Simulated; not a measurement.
We consider antifluorite K2Te, described by Hartree–Fock (plane waves, PAW).

Numerical settings: plane-wave cutoff 460 eV, 6×6×6 k mesh, Fermi–Dirac smearing 0.01 eV, scalar-relativistic PAW data made under PBE.

Energies at three volumes about the minimum:

```tsv
V (Å³/atom)	E − E_lowest (meV/atom)
49.884	0.65
50.840	0.00
52.111	1.16
```

Q: Fit a parabola by hand: where is the minimum, what lattice constant follows, and what is the bulk modulus?

A: Slopes: (0.00 − 0.65)/(50.840 − 49.884) = -0.680 and (1.16 − 0.00)/(52.111 − 50.840) = 0.913 meV/Å³. Curvature E″ = 2 × (0.913 − (-0.680))/(52.111 − 49.884) = 1.431 meV/Å⁶. From the middle of the first interval, the slope vanishes at V0 = 50.3620 − (-0.680)/1.431 = 50.837 Å³/atom. B = V0 E″ = 50.837 × 1.431 meV/Å³ × 0.1602 GPa per meV/Å³ = 11.7 GPa. With 12 atoms in the cube, a = (12 × 50.837)^(1/3) = 8.481 Å. The full Birch–Murnaghan fit to all volumes gives V0 = 50.820 Å³/atom and B0 = 12.0 GPa.

Note: the cell's volume is over a tenth larger than the published one. Hartree–Fock lacks electron correlation, and with it the dispersion attraction between these large, polarisable ions, so it makes such soft ionic crystals too large. The cubic antifluorite symmetry was held fixed.

The program is a code for electronic structure.
